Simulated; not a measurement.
Base system: MoSi2 (space group I4/mmm, No. 139; a = 3.2168 Å, c = 7.8746 Å; relaxed with 0.1 eV smearing). Axes: x, y, z lie along a, b, c of the conventional cell.

All numbers come from PBE, PAW, 420 eV (no spin-orbit coupling).

One thing is altered: uniaxial strain ε_xx = +1.00 %, all other strain components held at zero, atoms relaxed at fixed cell.

Task: Predict the stress tensor and what it implies for the stiffness.

Result: Stress of the strained cell less that of the base (GPa, compression positive):
```
   -3.8     0.0     0.0
    0.0    -1.1     0.0
    0.0     0.0    -0.9
```

Then −Δσ_ii/ε with ε = 0.0100 gives relaxed-ion elastic constants: C11 ≈ 379 GPa, C12 ≈ 108 GPa and C13 ≈ 85 GPa.

Stability against distortions was not tested. The final runs are not spin-polarised.
